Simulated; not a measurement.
Start from Si in the diamond structure (space group Fd-3m, No. 227).

```yaml
crystal:
  lattice:
    - [0.00000, 2.73515, 2.73515]
    - [2.73515, 0.00000, 2.73515]
    - [2.73515, 2.73515, 0.00000]
  atoms:
    - { symbol: Si, position: [0.00000, 0.00000, 0.00000] }
    - { symbol: Si, position: [0.25000, 0.25000, 0.25000] }
```

Cartesian axes are those of the cell as printed.

Level of theory: PBE, no spin-orbit coupling.

Before the change:

Smallest direct gap: 2.55 eV
Valley order: a point along ⟨100⟩, about 1.0 Å⁻¹ from Γ 0.61 eV; L along ⟨111⟩ 1.46 eV
Valence-band top at Γ: 0.00, 0.00, 0.00 eV

Perturbation: tensor shear ε_xy = +0.29 % (engineering shear γ = 0.0058); the atoms relax in the strained cell.

Task: How does this affect the smallest direct gap, valley order and valence-band top at Γ?

Result: The smallest direct gap drops by 0.06 eV (2.55 eV → 2.49 eV); the valley order (the lowest conduction-band minima on the path, energy above the VBM, named in the base's zone) becomes a point along [001], about 0.9 Å⁻¹ from Γ 0.59 eV; a point along [100], about 0.9 Å⁻¹ from Γ 0.59 eV; L along [1-11] 1.40 eV; L along [111] 1.46 eV (base: a point along ⟨100⟩, about 1.0 Å⁻¹ from Γ 0.61 eV; L along ⟨111⟩ 1.46 eV); the valence-band top at Γ (three highest levels, from the VBM) goes from 0.00, 0.00, 0.00 eV to 0.00, -0.03, -0.05 eV.

Whether these cells are dynamically stable was not tested.
